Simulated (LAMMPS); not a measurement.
Si (diamond structure) at 200 K and zero pressure, started from the crystal, with several potentials, in cells of their own sizes.

Models:
- MEAM AlSiMgCuFe.meam: classical MD, pair style meam, file AlSiMgCuFe.meam (LAMMPS); Jelinek, Groh, Horstemeyer, Houze, Kim, Wagner, Moitra and Baskes, Phys Rev B, 85, 245102 (2012)
- MEAM Si_1.meam.spline: classical MD, pair style meam/spline, file Si_1.meam.spline (LAMMPS); Lenosky, Sadigh, Alonso, Bulatov, de la Rubia, Kim, Voter and Kress, Modell Simul Mater Sci Eng, 8, 825 (2000)
- MEAM Si_2.meam.spline: classical MD, pair style meam/spline, file Si_2.meam.spline (LAMMPS); Du, Lenosky, Hennig, Goedecker, Wilkins, Phys Stat Sol, 248, 2050 (2011)
- MEAM library.meam-Si: classical MD, pair style meam, file library.meam (library.meam-Si) (LAMMPS); Baskes, Phys Rev B, 46, 2727-2742 (1992)
- SNAP Si_Zuo_JPCA2020.snap: MD with a machine-learned potential, pair style snap, file Si_Zuo_JPCA2020.snap (LAMMPS); Y. Zuo, C. Chen, X, Li, Z. Deng, Y. Chen, J. Behler, G. Csányi, A. V. Shapeev, A. P. Thompson, M. A. Wood, S. P. Ong, "Performance and Cost Assessment of Machine Learning Interatomic Potentials" J. Phys. Chem. A 124, 4, 731-745 (2020)
- Si.edip: classical MD, pair style edip, file Si.edip (LAMMPS); Justo, Bazant, Kaxiras, Bulatov and Yip, Phys Rev B, 58, 2539 (1998)
- Si.sw: classical MD, pair style sw, file Si.sw (LAMMPS); Stillinger and Weber,  Phys Rev B, 31, 5262, (1985)
- Si.tersoff: classical MD, pair style tersoff, file Si.tersoff (LAMMPS); Tersoff, Phys Rev B, 37, 6991 (1988)
- Si.tersoff.mod: classical MD, pair style tersoff/mod, file Si.tersoff.mod (LAMMPS); Kumagai, Izumi, Hara and Sakai, Comp Mat Sci, 39, 457 (2007)
- Si.tersoff.modc: classical MD, pair style tersoff/mod/c, file Si.tersoff.modc (LAMMPS)
- SiCGe.tersoff-Si(D)-Ge: classical MD, pair style tersoff, file SiCGe.tersoff (SiCGe.tersoff-Si(D)-Ge) (LAMMPS); Tersoff, Phys Rev B, 39, 5566 (1989)
- SiC_1994.tersoff: classical MD, pair style tersoff, file SiC_1994.tersoff (LAMMPS); Tersoff, Phys Rev B, 49, 16349 (1994)
- SiC_Erhart-Albe.tersoff: classical MD, pair style tersoff, file SiC_Erhart-Albe.tersoff (LAMMPS); Erhart and Albe, Phys Rev B, 71, 035211 (2005)

| potential | state | volume | first peak of g(r) | coordination number | mean phonon frequency | rough cost (ms per atom and simulated ps) |
|---|---|---|---|---|---|---|
| Si.edip | crystal; no diffusion seen in 30 ps | 20.0382 ± 0.0001 Å³/atom | 2.35 Å, height 11.2 | 4.00 (counted to 3.06 Å) | 12.0 THz | 0.3 to 1 |
| MEAM AlSiMgCuFe.meam | crystal; no diffusion seen in 30 ps | 20.1828 ± 0.0004 Å³/atom | 2.35 Å, height 13.2 | 4.00 (counted to 3.06 Å) | 15.6 THz | 3 to 10 |
| MEAM Si_1.meam.spline | crystal; no diffusion seen in 30 ps | 19.895 ± 0.001 Å³/atom | 2.34 Å, height 10.3 | 4.00 (counted to 2.98 Å) | 10.1 THz | 3 to 10 |
| MEAM Si_2.meam.spline | crystal; no diffusion seen in 30 ps | 19.957 ± 0.001 Å³/atom | 2.35 Å, height 10.1 | 4.00 (counted to 3.06 Å) | 10.0 THz | 10 to 30 |
| MEAM library.meam-Si | crystal; no diffusion seen in 30 ps | 20.1573 ± 0.0003 Å³/atom | 2.35 Å, height 12.8 | 4.00 (counted to 3.06 Å) | 14.6 THz | 1 to 3 |
| SNAP Si_Zuo_JPCA2020.snap | crystal; no diffusion seen in 9.0 ps | 20.5300 ± 0.0008 Å³/atom | 2.37 Å, height 9.4 | 4.00 (counted to 3.06 Å) | 9.2 THz | 100 to 300 |
| Si.sw | crystal; no diffusion seen in 30 ps | 20.0708 ± 0.0001 Å³/atom | 2.35 Å, height 11.1 | 4.00 (counted to 3.06 Å) | 11.4 THz | 1 to 3 |
| Si.tersoff | crystal; no diffusion seen in 30 ps | 19.999 ± 0.001 Å³/atom | 2.35 Å, height 10.5 | 4.00 (counted to 2.94 Å) | 9.9 THz | 1 to 3 |
| Si.tersoff.mod | crystal; no diffusion seen in 30 ps | 20.0814 ± 0.0002 Å³/atom | 2.35 Å, height 11.3 | 4.00 (counted to 3.06 Å) | 11.7 THz | 1 to 3 |
| Si.tersoff.modc | crystal; no diffusion seen in 30 ps | 20.1352 ± 0.0001 Å³/atom | 2.35 Å, height 11.0 | 4.00 (counted to 3.06 Å) | 11.7 THz | 1 to 3 |
| SiCGe.tersoff-Si(D)-Ge | crystal; no diffusion seen in 30 ps | 20.1112 ± 0.0001 Å³/atom | 2.35 Å, height 10.6 | 4.00 (counted to 3.06 Å) | 10.7 THz | 1 to 3 |
| SiC_1994.tersoff | crystal; no diffusion seen in 30 ps | 20.1120 ± 0.0003 Å³/atom | 2.35 Å, height 10.6 | 4.00 (counted to 3.06 Å) | 10.8 THz | 1 to 3 |
| SiC_Erhart-Albe.tersoff | crystal; no diffusion seen in 30 ps | 20.0775 ± 0.0002 Å³/atom | 2.35 Å, height 11.4 | 4.00 (counted to 3.06 Å) | 11.9 THz | 1 to 3 |

Costs are rough: whole-run CPU time with set-up and analysis, from shared machines, in bands a factor of about three wide.

Caution: the potential MEAM library.meam-Si is a first-neighbour MEAM set with a 4 Å cutoff, used here without a parameter file and away from the static properties it was fitted to.

States go by the mean squared displacement: a species diffuses where it passes 1.5 Å², still rises and gives D over 1e-6 cm²/s; a crystal has left its structure where atoms lie 0.35 Å off their sites on average or a cubic box changes its shape by 3 %, or the axial ratios of another lie 8 % off the starting cell's, which the potential's own relaxation can also do.

Uncertainties are statistical and leave out the potential's own error.
